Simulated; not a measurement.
## PBE against r2SCAN: CaO, 4 layers

Take CaO in the rock salt structure (space group Fm-3m, No. 225; a = 4.8307 Å) as the base. Axes: x, y, z lie along the cube axes.

(Cell as relaxed with PBE.)

Levels (PAW): PBE (420 eV, no spin-orbit coupling); r2SCAN (500 eV, spin-orbit coupling left out).

Each level relaxes its own structure.

| base | PBE | r2SCAN |
|---|---|---|
| volume per atom | 14.09 Å³ | 13.78 Å³ |
| lattice parameter a | 9.129 bohr | 9.061 bohr |
| band gap | 3.66 eV | 4.20 eV |

Perturbation: a free-standing slab of 4 layers (8 atoms, 2 a layer) is cut normal to the z axis, with 15 Å of vacuum and the in-plane cell held at bulk.

```csv
quantity,PBE,r2SCAN
shift of the gap caused by the change,-0.76 eV,-0.79 eV
excess energy per area of both faces (slab less bulk energy over the cell's area: twice a surface energy),1.29 J/m²,1.58 J/m²
band gap,2.89 eV,3.41 eV
shortest interatomic distance,4.457 bohr,4.428 bohr
```

PBE's shift of the gap caused by the change lies 0.03 eV above r2SCAN's; PBE's excess energy per area of both faces lies 0.29 J/m² below r2SCAN's; PBE's band gap lies 0.512 eV below r2SCAN's; PBE's shortest interatomic distance lies 0.029 bohr above r2SCAN's (0.7 %). Neither level is exact; r2SCAN is the comparison here, not a measurement.

The excess energy carries the mismatch between the slab's and the bulk's meshes. Stability against distortions was not tested.
